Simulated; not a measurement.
Take ZnGeP2 in the chalcopyrite structure (space group I-42d, No. 122; a = 5.424 Å, c = 10.710 Å) as the base. Axes: x, y, z lie along a, b, c of the conventional cell.

Structures relaxed with PBEsol/PAW, spin-orbit coupling left out.

Base:

Simulated powder pattern, Cu Kα, λ = 1.54184 Å (kinematic, ideal powder, no thermal factors, no anomalous dispersion; the 14 strongest lines at most, above 2 %, up to 2θ = 90°):

```json
[
 {"2θ (°)": "28.63", "I/Imax (%)": "100", "hkl": "(112)"},
 {"2θ (°)": "33.03", "I/Imax (%)": "9.7", "hkl": "(200)"},
 {"2θ (°)": "33.47", "I/Imax (%)": "4.7", "hkl": "(004)"},
 {"2θ (°)": "47.41", "I/Imax (%)": "20", "hkl": "(220)"},
 {"2θ (°)": "47.73", "I/Imax (%)": "40", "hkl": "(204)"},
 {"2θ (°)": "56.32", "I/Imax (%)": "28", "hkl": "(312)"},
 {"2θ (°)": "56.90", "I/Imax (%)": "14", "hkl": "(116)"},
 {"2θ (°)": "59.27", "I/Imax (%)": "3.7", "hkl": "(224)"},
 {"2θ (°)": "69.29", "I/Imax (%)": "6.3", "hkl": "(400)"},
 {"2θ (°)": "70.32", "I/Imax (%)": "3.0", "hkl": "(008)"},
 {"2θ (°)": "76.62", "I/Imax (%)": "5.5", "hkl": "(332)"},
 {"2θ (°)": "77.12", "I/Imax (%)": "11", "hkl": "(316)"},
 {"2θ (°)": "88.50", "I/Imax (%)": "13", "hkl": "(424)"},
 {"2θ (°)": "89.22", "I/Imax (%)": "6.5", "hkl": "(228)"}
]
```

After one change:

Simulated powder pattern, Cu Kα, λ = 1.54184 Å (kinematic, ideal powder, no thermal factors, no anomalous dispersion; the 14 strongest lines at most, above 2 %, up to 2θ = 90°):

```
2θ (°)  I/Imax (%)
------  ----------
28.32          100
28.95           99
33.03           19
33.48          9.4
46.94           21
47.41           40
47.74           40
48.56           19
55.80           15
56.14           15
56.38           14
56.50           13
56.88           13
57.46           13
```

### Question
Which change produced these results?
A) tensor shear ε_xz = +0.80 %
B) tensor shear ε_xz = +1.60 %
C) tensor shear ε_xz = +0.40 %
D) tensor shear ε_xz = +1.20 %

### Answer
B, tensor shear ε_xz = +1.60 %. Its volume per atom is 19.69 Å³ against 19.69 Å³, and its space group is C2 (No. 5).

The cells carry an imposed strain or load. Stability against distortions was not tested.
